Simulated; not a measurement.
Functionals compared on the (001) surface of rutile RuO2 in its 1x1 cell (cut with top plane 2 O + Ru, bottom plane 2 O + Ru), outermost plane spacing 1.56 Å in the ideal cut, in the program (plane waves, PAW). The structure was relaxed with PBE; the other rows are single points on it, each with its references at the same level. Cutoff 420 eV (500 eV for r2SCAN).

Set-up: 24 atoms, O16Ru8, 10.9 Å thick at the start; mesh 8x8x1; 0.1 eV smearing; dipole correction on; all atoms relaxed; held to the start's symmetry, so lower structures may exist; no spin, no spin-orbit, no U. These notes are the PBE run's.

| functional | surface energy (J/m²) | work function of the top face (eV) | rough cost of the single point |
|---|---|---|---|
| PBE | 1.62 | 4.45 | – |
| LDA | 2.16 | 4.84 | very roughly 2.7 core-minutes |
| PBEsol | … | … | roughly 2.5 core-minutes |
| RPBE | 1.35 | 4.29 | roughly 2.8 core-minutes |
| r2SCAN | 1.94 | 4.50 | about 4 core-minutes (a rough figure) |

### Question
What belongs in the gaps?

### Answer

- PBEsol, surface energy (J/m²): 1.89
- PBEsol, work function of the top face (eV): 4.51

The program is a first-principles code.
